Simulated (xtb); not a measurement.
xtb 6.7.1, GFN1-xTB: graphene flake C258H42, 300 atoms. The geometry is a generated start, not checked to be a minimum at this level.

```text
300

C      1.939640    21.258780     1.000000
C      3.169640    23.389200     1.000000
C      4.399640    25.519620     1.000000
C      1.939640    19.838500     1.000000
C      1.939640    16.997940     1.000000
C      3.169640    21.968920     1.000000
C      3.169640    19.128360     1.000000
... (290 lines of coordinates left out) ...
H     21.619640    29.445180     1.000000
H     10.840000     2.252640     1.000000
H     25.309640    27.314760     1.000000
```

The program reports basis functions: 1116, valence electrons: 1074.

Hardware: AMD EPYC (Zen 5), 96 cores on 1 socket, no SMT, 12 L3 cache groups.

Wall times, medians of two to five repeats, each run alone on the node (launch to exit). Unless noted, each process is bound to its own block of adjacent cores. The times hold for this build (conda-forge: gfortran, OpenMP (GNU), OpenBLAS with its own threads). Scratch files lie in a memory file system. This build's BLAS runs threads of its own beside OpenMP's, on the same cores; «BLAS threads» counts them.

Started as
```bash
OMP_NUM_THREADS=16 xtb in.xyz --gfn 1 --grad -P 16 --norestart
```
(16 threads, 16 BLAS threads) it takes 1.4 s and 11 SCC iterations of the first single point.

Problem. Predict the time once the run is changed to 16 threads, 1 BLAS thread.

Solution. About 2.4 s (3 runs within 2 %): 1.6× as long. The SCC iterations take 0.95 s with 16 and 2.1 s with 1 BLAS thread. Change in the result: energy equal as printed, forces (largest component) under 0.001 meV/Å.
